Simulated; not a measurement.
## What uniaxial stress, 5 GPa compression along x does to GaSe

Start from GaSe in the beta-GaS type structure (space group P6_3/mmc, No. 194; a = 3.769 Å, c = 15.960 Å; layered, stacked along the Cartesian z axis). Axes: x lies along a and z along c of the hexagonal cell.

One thing is altered: uniaxial stress, 5 GPa compression along x; all other stress components relax to zero.

All numbers come from PBE-D3(BJ)/PAW, spin-orbit coupling left out. Settings: 10×10×2 k-points, 0.05 eV Fermi–Dirac smearing.

Volume per atom: 23.79 Å³ (base 24.54 Å³)
Space group: Cmcm (No. 63) (base P6_3/mmc (No. 194))
Shortest interatomic distance: 2.440 Å (base 2.444 Å)
Energy relative to the base (free energy F): +18 meV/atom
Band gap: 1.08 eV (base 0.87 eV)
Gap character: indirect, Γ → S (base direct at Γ)
Smallest direct gap: 1.27 eV (base 0.87 eV)
Valence-band top at Γ (three highest levels, from the VBM): 0.00, -0.63, -0.74 eV (base 0.00, -1.20, -1.20 eV)
Strain response (xx, yy, zz): (−4.98, +1.15, +0.86) %
Secant Young's modulus along x: 100 GPa
Mean lateral Poisson ratio: 0.20

Final structure:

```yaml
crystal:
  lattice:
    - [3.58133, 0.00000, 0.00000]
    - [-1.79067, 3.30144, 0.00000]
    - [0.00000, 0.00000, 16.09744]
  atoms:
    - { symbol: Ga, position: [0.32968, 0.65936, 0.17422] }
    - { symbol: Ga, position: [0.67032, 0.34064, 0.67422] }
    - { symbol: Ga, position: [0.67032, 0.34064, 0.82578] }
    - { symbol: Ga, position: [0.32968, 0.65936, 0.32578] }
    - { symbol: Se, position: [0.34362, 0.68723, 0.59898] }
    - { symbol: Se, position: [0.65638, 0.31277, 0.09898] }
    - { symbol: Se, position: [0.65638, 0.31277, 0.40102] }
    - { symbol: Se, position: [0.34362, 0.68723, 0.90102] }
```

Cost of the whole job for the changed cell (relaxation, final SCF and bands): roughly 7 core-minutes.

Stability under load was not tested beyond the relaxation. Labels are those of the standard path for the cell's own space group.
